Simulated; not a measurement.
Partial pair distribution functions of a relaxed model of amorphous Ge24S48, broadened by 0.06 Å; density 2.71 g/cm³. Level of theory: PBE, scalar-relativistic without spin-orbit coupling (plane waves to 420 eV, PAW).

It comes from a melt-quench run on a machine-learned potential (CHGNet), relaxed afterwards by DFT. The hot cell started wider than the set density and was brought back towards it in steps. It is the lowest in DFT energy of 4 quenches. It is a model cell: composition and starting density were chosen by hand, and all elements were melted together. No dispersion term was used. Its density started from a set value of 2.71 and ended at 2.71 g/cm³. The quench (nominally 86 K/ps over its main leg) was far faster than any real one, so the model tends to hold more defects than a real film. A cell of this size samples the disorder only roughly. The volume was held where the preparation left it, at a PBE pressure of 0.7 GPa. Stress components on the final sampling reach 0.9 GPa. Cycles of charging lowered its energy after that relaxation.

```
r (Å)  g Ge-S  g S-S  g Ge-Ge
-----  ------  -----  -------
1.85     0.00   0.00     0.00
1.95     0.00   0.22     0.00
2.05     0.13   1.47     0.00
2.15     3.23   0.84     0.00
2.25    10.39   0.04     0.00
2.35     5.78   0.00     0.00
2.45     1.95   0.00     0.00
2.55     0.77   0.00     0.16
2.65     0.37   0.00     0.53
2.75     0.06   0.00     0.12
2.85     0.11   0.00     0.40
2.95     0.31   0.00     1.40
3.05     0.17   0.09     0.99
3.15     0.35   0.45     1.28
3.25     0.69   0.64     1.45
3.35     0.76   1.09     0.94
3.45     0.77   2.10     1.90
3.55     0.73   2.84     1.93
3.65     0.67   3.86     1.64
3.75     0.61   3.39     1.85
3.85     0.74   2.47     1.07
3.95     0.92   1.41     1.04
4.05     0.73   0.88     1.44
4.15     0.78   0.62     0.65
4.25     0.74   0.76     0.18
4.35     0.72   0.80     0.19
4.45     0.92   0.64     0.72
4.55     0.76   0.53     0.68
4.65     0.78   0.65     0.44
4.75     1.06   0.62     0.50
4.85     0.88   0.55     0.26
4.95     1.11   0.45     0.58
5.05     1.14   0.56     0.62
5.15     1.07   0.76     1.05
5.25     1.13   0.84     0.94
5.35     1.74   0.90     0.81
5.45     1.80   0.71     1.28
5.55     1.40   0.84     1.45
5.65     1.20   0.89     0.88
5.75     1.11   0.80     0.81
5.85     1.11   0.86     0.88
5.95     0.91   1.18     0.81
```

Within 2.76 Å each Ge has 3.58 S neighbours on average.
